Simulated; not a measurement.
**tetragonal HfO2 (1 1 0) on alpha cristobalite (0 0 1), 2 Ga on Hf sites and one O taken out at each interface, 2 anions of the cut taken off so that formal charges cancel (film strained to the substrate, faces as cut)**

A periodic stack without vacuum, tetragonal HfO2 (1 1 0) on alpha cristobalite (0 0 1), 2 Ga on Hf sites and one O taken out at each interface, 2 anions of the cut taken off so that formal charges cancel (film strained to the substrate, faces as cut): substrate slab Si8O14, film Ga4O16Hf4, surface cells [[0, 1], [-1, 0]] and [[0, -1], [1, 0]], film strained by -3.4 and -0.3 %, faces Si/Si and O/O as cut (like faces can put a slab off its formula).

The start was prepared with a machine-learned potential, and the result is one local minimum, with the in-plane cell held and forces under 0.04 eV/Å; the film can end far from its bulk form.

All values below come from PBE (plane waves to 420 eV, PAW). No spin–orbit coupling; the runs are not spin-polarised; PBE gaps are too small against experiment. Its k-point mesh 5×5×1, Fermi–Dirac width 0.05 eV.

* **interface area**: 25.8 Å²
* **period**: 24.59 Å
* **gaps between the outermost planes at the two interfaces**: 0.51 and 0.58 Å
* **O–Si contacts across the interfaces within 1.22 times the sum of covalent radii**: 4, mean 1.64 Å

```yaml
crystal:
  lattice:
    - [5.08197, 0.00024, 0.10525]
    - [0.00034, 5.08298, -0.02760]
    - [3.08359, -2.68324, 24.66969]
  atoms:
    - { symbol: Si, position: [0.99324, 0.14888, 0.16161] }
    - { symbol: Si, position: [0.69686, 0.65332, 0.01760] }
    - { symbol: Si, position: [0.54446, 0.19169, 0.08899] }
    - { symbol: Si, position: [0.02383, 0.68942, 0.23453] }
    - { symbol: O, position: [0.00921, 0.37800, 0.21186] }
    - { symbol: O, position: [0.22932, 0.19235, 0.11242] }
    - { symbol: O, position: [0.63671, 0.47371, 0.06793] }
    - { symbol: O, position: [0.71065, 0.14949, 0.13829] }
    - { symbol: O, position: [0.01115, 0.86309, 0.18427] }
    - { symbol: O, position: [0.59064, 0.95635, 0.03814] }
    - { symbol: Si, position: [0.81991, 0.35369, 0.45652] }
    - { symbol: Si, position: [0.47147, 0.81227, 0.30768] }
    - { symbol: Si, position: [0.36644, 0.35656, 0.38156] }
    - { symbol: Si, position: [0.84586, 0.90587, 0.52930] }
    - { symbol: O, position: [0.89706, 0.61396, 0.49499] }
    - { symbol: O, position: [0.07899, 0.27153, 0.41164] }
    - { symbol: O, position: [0.34876, 0.63158, 0.35466] }
    - { symbol: O, position: [0.57063, 0.41065, 0.42573] }
    - { symbol: O, position: [0.78247, 0.74642, 0.28474] }
    - { symbol: O, position: [0.72923, 0.11320, 0.49307] }
    - { symbol: O, position: [0.30257, 0.75991, 0.25719] }
    - { symbol: O, position: [0.46194, 0.12108, 0.33329] }
    - { symbol: Ga, position: [0.69615, 0.62562, 0.63530] }
    - { symbol: Ga, position: [0.27206, 0.05606, 0.61081] }
    - { symbol: O, position: [0.61110, 0.85103, 0.58164] }
    - { symbol: O, position: [0.11020, 0.02801, 0.54991] }
    - { symbol: Hf, position: [0.16612, 0.60543, 0.70964] }
    - { symbol: Hf, position: [0.72486, 0.12188, 0.72733] }
    - { symbol: O, position: [0.48764, 0.85345, 0.69045] }
    - { symbol: O, position: [0.39108, 0.39108, 0.63491] }
    - { symbol: O, position: [0.01087, 0.87534, 0.65746] }
    - { symbol: O, position: [0.87553, 0.39349, 0.67320] }
    - { symbol: Hf, position: [0.73303, 0.75662, 0.83630] }
    - { symbol: Hf, position: [0.18857, 0.25597, 0.81887] }
    - { symbol: O, position: [0.00084, 0.92446, 0.76677] }
    - { symbol: O, position: [0.90423, 0.43510, 0.77830] }
    - { symbol: O, position: [0.49628, 0.97964, 0.79859] }
    - { symbol: O, position: [0.40463, 0.38679, 0.74849] }
    - { symbol: Ga, position: [0.22611, 0.68911, 0.93035] }
    - { symbol: Ga, position: [0.64803, 0.26674, 0.91227] }
    - { symbol: O, position: [0.47219, 0.45276, 0.86468] }
    - { symbol: O, position: [0.93127, 0.06553, 0.87346] }
    - { symbol: O, position: [0.99043, 0.56311, 0.87966] }
    - { symbol: O, position: [0.00832, 0.66309, 0.99399] }
    - { symbol: O, position: [0.45913, 0.94707, 0.90838] }
    - { symbol: O, position: [0.52657, 0.51484, 0.96968] }
```
